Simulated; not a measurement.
## Amorphous IGZO (In$_{6}$Ga$_{12}$Zn$_{6}$O$_{33}$)

Preparation: random packing, a CHGNet melt and quench, and a DFT relaxation. O atoms were pushed apart under 1.9 Å during the dynamics, to hinder bonds among them. The hot cell started wider than the set density and was brought back towards it in steps. It is the lowest in DFT energy of 2 quenches. It is a model cell: composition and starting density were chosen by hand, and all elements were melted together. No dispersion term was used.

Methods: PBE, scalar-relativistic without spin-orbit coupling; r2SCAN, scalar-relativistic without spin-orbit coupling. Geometry, pressure, stress and energy are those of the PBE run. Its sampling: a 2×2×2 Γ-centred mesh; Fermi-Dirac width 0.02 eV; no spin polarisation. Other functionals are single points at the zone centre (r2SCAN at 500 eV), free to take moments where seeds were set.

```json
{
  "number_of_atoms_in_the_cell": "57",
  "Density (volume relaxed, without dispersion)": "5.60 g/cm^3",
  "volume_per_atom": "12.71 Å³",
  "Pressure on a 2×2×2 Γ-centred mesh": "0.14 GPa",
  "Largest force and stress component on that mesh (the relaxation ran on the zone centre alone)": "0.15 eV/Å and 0.3 GPa",
  "Energy relative to spinel ZnGa2O4 + bixbyite In2O3 (lowest mix at this level among the phases computed, not always the ambient ones)": "0.174 eV/atom",
  "Gap on a 2×2×2 Γ-centred mesh (PBE)": "1.07 eV",
  "Gap at the zone centre (PBE)": "1.10 eV",
  "Gap at the zone centre (r2SCAN)": "1.57 eV"
}
```

Neighbours within In-In 3.12 Å, In-Ga 2.90 Å, In-Zn 2.90 Å, In-O 2.66 Å, Ga-Ga 2.68 Å, Ga-Zn 2.68 Å, Ga-O 2.36 Å, Zn-Zn 2.68 Å, Zn-O 2.40 Å, O-O 1.58 Å count as bonded. Two cations that share two anions don't count as bonded, nor two that share one unless they lie closer than In-In 3.04 Å, In-Ga 2.82 Å, In-Zn 2.82 Å, Ga-Ga 2.61 Å, Ga-Zn 2.61 Å, Zn-Zn 2.61 Å.

The mean coordination of In by anions is 5.50 (3 with 5, 3 with 6) and the mean coordination of Ga by anions comes out as 4.50 (6 with 4, 6 with 5). The mean coordination of Zn by anions is 4.17 (5 with 4, 1 with 5) and the mean coordination of O is 3.39 (1 with 2, 18 with 3, 14 with 4). The mean Ga-O bond comes out as 1.937 Å (spread 0.097 Å, 54 counted). The mean In-O bond is 2.205 Å (spread 0.105 Å, 33 counted).

Its density started from a set value of 5.84 g/cm³. Cooling (nominally 170 K/ps over its main leg) ran many orders faster than in experiment, which tends to leave more defects and strain. One small periodic cell is one sample of the glass; other quenches scatter about these values. Volume and shape were free in the relaxation. On a 2×2×2 Γ-centred mesh force components of up to 0.15 eV/Å stay, since the relaxation ran on the zone centre alone.
